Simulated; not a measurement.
Zinc-blende CdSe held on (001) MgSe, also taken as zinc blende (not its usual bulk form, rock salt), takes an in-plane strain of -3.24 % and relaxes by +4.34 % along the normal; a/√2 of the free crystal is 4.382 Å.

The numbers are results of PBE (plane waves to 420 eV, PAW), not measurements. Scalar-relativistic, without spin–orbit coupling. Its k-point mesh 7×7×5, Fermi–Dirac width 0.01 eV.

**Question.** Find the Poisson ratio that this response implies and the critical thickness by Matthews and Blakeslee for 60° dislocations in a single layer, h = b (1 − ν/4) [ln(h/b) + 1] / [4π f (1 + ν)].

**Answer.** ε⊥/ε∥ = −2ν/(1 − ν) gives ν = 0.40 (an average over this finite strain, with about 0.1 % of mesh error in the strains). With b = a/√2 = 4.38 Å and f = 0.0324, iteration ends at h ≈ 16 Å. The formula is an equilibrium bound; grown layers often stay strained beyond it.
